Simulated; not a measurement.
# SrCl2: energy against strain

SrCl2 (fluorite, Fm-3m, 29.089 Å³/atom at rest, cube axes along x, y and z) under a strain ε along a cube axis (axis z), the other axes held. PBE in a plane-wave DFT program (PAW, default set), 420 eV, 8×8×8 Γ-centred mesh, Fermi-Dirac smearing 0.05 eV; ions are relaxed within the symmetry of each cell.

Here s stands for strain and y for E less E0.

| strain (%) | E less E0 (meV/atom) |
|---|---|
| -3.00 | ? |
| -1.50 | 1.41 |
| -1.00 | 0.62 |
| -0.50 | 0.16 |
| 0.00 | 0.00 |
| 0.50 | 0.15 |
| 1.00 | 0.59 |
| 1.50 | 1.32 |

The 7 complete rows are fitted with a parabola, y against s. Least squares gives y = 0.001 - 0.0243·s + 0.6057·s². Residuals (row less fit): 0.010, -0.011, -0.005, -0.001, 0.010, 0.008, -0.007; standard error 0.011 (degrees of freedom: 4). Twice the quadratic coefficient over the volume, 2 × 0.6057 meV × 10⁴ × 0.1602 / 29.089 Å³, is the elastic constant C11 = 67 ± 0.5 GPa.

Q: Estimate the missing y (s = -3.00); what did the run itself give?

A: y = 0.001 - 0.0243 × (-3.0) + 0.6057 × (-3.0)² = 5.525 meV/atom. The calculation gives 5.78 meV/atom, 0.255 meV/atom above the prediction (4.4 % of the range of y in the table). The row lies outside the fitted rows, so this is an extrapolation. From the scatter of the fitted rows alone, a prediction at this place has a standard error of 0.040 meV/atom, so the miss is 6.4 times that.

One order more, fitted to all 13 runs of the series, follows each within 0.01, so the miss is the next term of a smooth law. Rows are the converged runs of the series near zero and its far end; series whose fitted rows scatter by over a few per cent of the range, as at a crossing or softening among them, aren't shown in this form. Most that stay on the fit to the last digits aren't either.
